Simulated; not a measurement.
A structure of Au-slab on Ti-slab (a run towards one local minimum of the spacing) (facing atoms over hollows or bridges; layers strained to one cell) off equilibrium:

```yaml
crystal:
  lattice:
    - [2.87922, 0.00000, 0.00000]
    - [-1.43961, 2.49348, 0.00000]
    - [0.00000, 0.00000, 34.25100]
  atoms:
    - { symbol: Ti, position: [0.33333, 0.66667, 0.26277] }
    - { symbol: Ti, position: [0.66667, 0.33333, 0.32992] }
    - { symbol: Ti, position: [0.33333, 0.66667, 0.39707] }
    - { symbol: Ti, position: [0.66667, 0.33333, 0.46422] }
    - { symbol: Au, position: [0.33333, 0.66667, 0.52991] }
    - { symbol: Au, position: [0.66667, 0.33333, 0.59902] }
    - { symbol: Au, position: [0.00000, 0.00000, 0.66813] }
    - { symbol: Au, position: [0.33333, 0.66667, 0.73725] }
```

All values below come from PBE+D3(BJ) (plane waves to 420 eV, PAW). Scalar-relativistic, without spin–orbit coupling; the runs are not spin-polarised. Its k-point mesh 18×18×1, Fermi–Dirac width 0.05 eV. A dipole correction is on.

Task: What forces act on the atoms (eV/Å, in the order given)?

Result: 
```csv
atom,Fx,Fy,Fz
Ti1,0.000,0.000,0.420
Ti2,0.000,0.000,-0.581
Ti3,0.000,0.000,0.404
Ti4,0.000,0.000,-0.203
Au5,0.000,0.000,-0.401
Au6,0.000,0.000,0.236
Au7,0.000,0.000,-0.135
Au8,0.000,0.000,0.260
```
